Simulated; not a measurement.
## Hypothetical zinc blende HgO: thickness series

Base system: HgO in the zinc blende structure (space group F-43m, No. 216; a = 5.196 Å; a hypothetical phase, not in the database extracts checked). Axes: x, y, z lie along the cube axes.

Free-standing slabs (2 atom(s) a layer) normal to [110] with 15 Å of vacuum; in-plane cell held at bulk.

Computed with Kohn–Sham DFT with the PBEsol functional, run with PAW and 420 eV plane waves, no SOC, earlier PAW set.

| case | shortest interatomic distance | band gap | gap character | thickness between the outermost nuclei |
|---|---|---|---|---|
| base | 2.250 Å | zero | – | – |
| 1 layer | 1.909 Å | 1.87 eV | indirect, U → Γ | – |
| 2 layers | 1.960 Å | 1.77 eV | indirect, k = (0.462, 0.222, 0) in the run's primitive reciprocal basis → Γ | 1.69 Å |
| 3 layers | 1.977 Å | 1.01 eV | direct at Γ | 3.59 Å |
| 4 layers | 2.056 Å | 0.25 eV | direct at Γ | 5.52 Å |
| 5 layers | 1.997 Å | 0.30 eV | direct at Γ | 7.25 Å |
| 6 layers | 2.005 Å | 0.22 eV | direct at Γ | 9.10 Å |
| 7 layers | 1.997 Å | 0.19 eV | direct at Γ | 10.91 Å |

Spin-orbit coupling, missing from the scalar runs, can matter with Hg. No phonon test of stability was made. All final runs are without spin polarisation. The zero or small gap of HgO can change with the level of theory. Labels are those of the standard path for the cell's own space group.
